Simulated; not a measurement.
Base system: HfS₂ in the CdI2 type structure (space group P-3m1, No. 164; a = 3.547 Å, c = 5.577 Å; layered, stacked along the Cartesian z axis).

Levels (PAW): PBEsol-D3(BJ) (420 eV, spin-orbit coupling left out); HSE06+SOC (420 eV, noncollinear with spin-orbit coupling).

The geometry is relaxed with PBEsol-D3(BJ).

* **PBEsol-D3(BJ) valence-band top at Γ**: 0.00, -0.29, -0.29 eV
* **PBEsol-D3(BJ) lowest conduction level above the VBM at special points**: L 0.45 eV; M 0.62 eV; A 1.53 eV; Γ 1.62 eV

With HSE06+SOC at the same geometry, the valence-band top at Γ (three highest Kramers pairs, from the VBM) becomes 0.00, -0.26, -0.46 eV (PBEsol-D3(BJ): 0.00, -0.29, -0.29 eV); the lowest conduction level above the VBM at special points goes from L 0.45 eV; M 0.62 eV; A 1.53 eV; Γ 1.62 eV to L 1.29 eV; M 1.44 eV; A 2.48 eV; Γ 2.54 eV.

Single points use the geometry relaxed with PBEsol-D3(BJ). The hybrid gap comes from the SCF mesh plus the semilocal run's edge points and a few special points and is an upper bound. The spin-orbit shifts are approximate. With Hf present, leaving out spin-orbit coupling can change the band edges. The levels and masses belong to the bands next to the band gap. No phonon test of stability was made.
